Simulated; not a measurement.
TiN (rock salt; ideal stoichiometry), cell Ti32N32, with the crystal as the starting point [in the run: it stayed crystalline; mean temperature 2390 K (target 2400 K)]; MD at a mean temperature of 2390 K and a mean pressure of -0.9 GPa, 5.0 ps sampled (in preparation the cell's shape was held), k-points: one point, (1/4, 1/4, 1/4), no spin polarisation or spin-orbit coupling.

Prepared at the same level. The single k-point off the zone centre breaks the cell's symmetry and adds a spurious shear stress. The cell wasn't fully relaxed to the target pressure: the run's mean is -0.9 GPa. On the run's last frame a denser k-mesh moved the forces by 0.061 eV/Å rms, the static pressure by -0.05 GPa and the free energy by 1 meV/atom, which is about how far such values are converged. Warnings of the run: stress scf threshold loose, symmetry auto disabled.

Q: Estimate the first peak of g(N-N); N-Ti-N angle that the program with PBE returns for this input.

A: 
| Quantity | Result |
|---|---|
| first peak of g(N-N) | 3.07 Å, height 4.1 |
| N-Ti-N angle | mean 105°, spread 32°, most frequent near 88° |
